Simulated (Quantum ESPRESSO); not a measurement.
**Short convergence ladders for Cd (P-3m1, 2 atoms in the cell)**

```
Cd
1.0
    2.97106     0.00000     0.00000
   -1.48553     2.57301     0.00000
    0.00000     0.00000     5.60314
Cd
2
Direct
  0.33333   0.66667   0.25892
  0.66667   0.33333   0.75000
```

Base method: PBE, GBRV 1.5 ultrasoft (PBE) pseudopotentials (plane waves; Quantum ESPRESSO).

Base settings: ecutwfc = 40 Ry; ecutrho = 200 Ry; occupations = smearing; smearing = gaussian; degauss = 0.0073499 Ry; potentials = {Cd: cd_pbe_v1.uspp.F.UPF}; K_POINTS = automatic 9 9 4 0 0 0; conv_thr = 1e-11 Ry; mixing_beta = 0.4.

The count of work is k-points × plane waves × bands × iterations; it is no time. Core times come from one kind of shared machine, to one figure; runs under 30 s give none.

**The k-point mesh**

The second cell is the first with its lattice scaled by 0.98.

Only quantities that move along the ladder and can be compared are tabulated.

```csv
K_POINTS,free energy less the last step's (meV/atom),energy of the compressed cell less the first (meV/atom),pressure (GPa),largest difference of a force vector from the last step's (eV/Å),count of work / last
automatic 2 2 1 0 0 0,797.62,91.45,8.23,0.100,0.0074
automatic 3 3 2 0 0 0,250.88,79.21,7.11,0.049,0.022
automatic 5 5 2 0 0 0,93.36,51.41,3.65,0.073,0.037
automatic 6 6 3 0 0 0,6.68,46.35,3.33,0.036,0.058
automatic 7 7 4 0 0 0,-26.12,44.27,2.89,0.007,0.095
automatic 9 9 4 0 0 0,20.13,47.56,3.51,0.017,0.16
automatic 18 18 9 0 0 0,0.00,45.83,3.11,0.000,1.0
```

Coarsest K_POINTS that holds the forces within 0.02 eV/Å: not settled: the last two steps still differ by 0.017 eV/Å, over half the tolerance, so the ladder does not show it.

Coarsest K_POINTS that holds the pressure within 1 GPa of the last step, with all finer ones: automatic 5 5 2 0 0 0, at 0.037 of the last step's count of work; the step before is off by 4.0 GPa.

Coarsest K_POINTS that holds the energy of the compressed cell less the first within 2 meV/atom: not settled: the last two steps still differ by 1.7 meV/atom, over half the tolerance, so the ladder does not show it.

**The k-point mesh at a smearing width of 0.3 eV**

In this ladder: degauss = 0.02205 Ry.

Only quantities that move along the ladder and can be compared are tabulated.

```tsv
K_POINTS	free energy less the last step's (meV/atom)	pressure (GPa)	largest difference of a force vector from the last step's (eV/Å)	count of work / last	core time / last (rough)
automatic 5 5 2 0 0 0	87.39	3.83	0.065	0.014	–
automatic 7 7 3 0 0 0	-27.62	3.10	0.012	0.026	–
automatic 10 10 5 0 0 0	-4.78	3.16	0.013	0.074	–
automatic 14 14 7 0 0 0	2.93	3.32	0.004	0.18	0.1
automatic 20 20 10 0 0 0	0.91	3.27	0.000	0.51	0.3
automatic 25 25 12 0 0 0	0.00	3.25	0.000	1.0	1
```

Coarsest K_POINTS that holds the free energy within 2 meV/atom of the last step, with all finer ones: automatic 20 20 10 0 0 0, at about 0.3 of the last step's time; the step before is off by 2.9 meV/atom.

Coarsest K_POINTS that holds the forces within 0.01 eV/Å of the last step, with all finer ones: automatic 14 14 7 0 0 0, at 0.18 of the last step's count of work and about 0.1 of the last step's time; the step before is off by 0.013 eV/Å.

Coarsest K_POINTS that holds the pressure within 0.5 GPa of the last step, with all finer ones: automatic 7 7 3 0 0 0, at 0.026 of the last step's count of work; the step before is off by 0.58 GPa.

**The number of bands**

The mesh stays at the base's, so the ladder's end is converged at best in this setting alone.

Only quantities that move along the ladder and can be compared are tabulated.

| nbnd | free energy less the last step's (meV/atom) | pressure (GPa) | largest difference of a force vector from the last step's (eV/Å) | count of work / last |
|---|---|---|---|---|
| 12 | 172.40 | 5.10 | 0.045 | 0.44 |
| 13 | 0.33 | 3.40 | 0.004 | 0.95 |
| 14 | 0.00 | 3.51 | 0.000 | 0.41 |
| 16 | 0.00 | 3.51 | 0.000 | 0.44 |
| 22 | 0.00 | 3.51 | 0.000 | 0.55 |
| 44 | 0.00 | 3.51 | 0.000 | 1.0 |

Coarsest nbnd that holds the pressure within 0.5 GPa of the last step, with all finer ones: 13; the step before is off by 1.6 GPa.

Coarsest nbnd that holds the free energy within 2 meV/atom of the last step, with all finer ones: 13; the step before is off by 170 meV/atom.

Coarsest nbnd that holds the forces within 0.01 eV/Å of the last step, with all finer ones: 13; the step before is off by 0.045 eV/Å.

On the base run: the starting cell has typed, rounded lattice constants, without a prior relaxation at this level. Its lattice was rescaled by up to half a per cent. One atom was moved a little off its site on purpose. In the base run, with a pressure of about 4 GPa the cell is away from its equilibrium volume at this level.
